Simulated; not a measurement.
A (8,0) carbon nanotube, off equilibrium:

```xyz
32
Lattice="17.5000 0.0000 0.0000 0.0000 17.5000 0.0000 0.0000 0.0000 4.2712" Properties=species:S:1:pos:R:3 pbc="T T T"
C     11.8898     8.7500     2.8475
C     11.6508     9.9515     3.5594
C     11.8898     8.7500     1.4238
C     10.9702    10.9702     2.8475
C      9.9515    11.6508     3.5594
C     11.6508     9.9515     0.7119
C     10.9702    10.9702     1.4238
C      8.7500    11.8898     2.8475
C      7.5484    11.6508     3.5594
C      9.9515    11.6508     0.7119
C      8.7500    11.8898     1.4238
C      6.5298    10.9702     2.8475
C      5.8492     9.9515     3.5594
C      7.5484    11.6508     0.7119
C      6.5298    10.9702     1.4238
C      5.6102     8.7500     2.8475
C      5.8492     7.5484     3.5594
C      5.8492     9.9515     0.7119
C      5.6102     8.7500     1.4238
C      6.5298     6.5298     2.8475
C      7.5484     5.8492     3.5594
C      5.8492     7.5484     0.7119
C      6.5298     6.5298     1.4238
C      8.7500     5.6102     2.8475
C      9.9515     5.8492     3.5594
C      7.5484     5.8492     0.7119
C      8.7500     5.6102     1.4238
C     10.9702     6.5298     2.8475
C     11.6508     7.5484     3.5594
C      9.9515     5.8492     0.7119
C     10.9702     6.5298     1.4238
C     11.6508     7.5484     0.7119
```

The numbers are results of PBE (plane waves to 420 eV, PAW), not measurements. Mesh 1×1×18. No spin polarisation. Periodic along z alone, with about 11 Å of vacuum beside it. An idealised model, rolled from the flat sheet. Fermi–Dirac width 0.05 eV.

**Question.** What forces act on the atoms (eV/Å, in the order given)?

**Answer.** 
| atom | Fx | Fy | Fz |
|---|---|---|---|
| C1 | 0.274 | 0.000 | -0.475 |
| C2 | 0.253 | 0.105 | 0.475 |
| C3 | 0.274 | 0.000 | 0.475 |
| C4 | 0.194 | 0.194 | -0.475 |
| C5 | 0.105 | 0.253 | 0.475 |
| C6 | 0.253 | 0.105 | -0.475 |
| C7 | 0.194 | 0.194 | 0.475 |
| C8 | 0.000 | 0.274 | -0.475 |
| C9 | -0.105 | 0.253 | 0.475 |
| C10 | 0.105 | 0.253 | -0.475 |
| C11 | 0.000 | 0.274 | 0.475 |
| C12 | -0.194 | 0.194 | -0.475 |
| C13 | -0.253 | 0.105 | 0.475 |
| C14 | -0.105 | 0.253 | -0.475 |
| C15 | -0.194 | 0.194 | 0.475 |
| C16 | -0.274 | 0.000 | -0.475 |
| C17 | -0.253 | -0.105 | 0.475 |
| C18 | -0.253 | 0.105 | -0.475 |
| C19 | -0.274 | 0.000 | 0.475 |
| C20 | -0.194 | -0.194 | -0.475 |
| C21 | -0.105 | -0.253 | 0.475 |
| C22 | -0.253 | -0.105 | -0.475 |
| C23 | -0.194 | -0.194 | 0.475 |
| C24 | 0.000 | -0.274 | -0.475 |
| C25 | 0.105 | -0.253 | 0.475 |
| C26 | -0.105 | -0.253 | -0.475 |
| C27 | 0.000 | -0.274 | 0.475 |
| C28 | 0.194 | -0.194 | -0.475 |
| C29 | 0.253 | -0.105 | 0.475 |
| C30 | 0.105 | -0.253 | -0.475 |
| C31 | 0.194 | -0.194 | 0.475 |
| C32 | 0.253 | -0.105 | -0.475 |
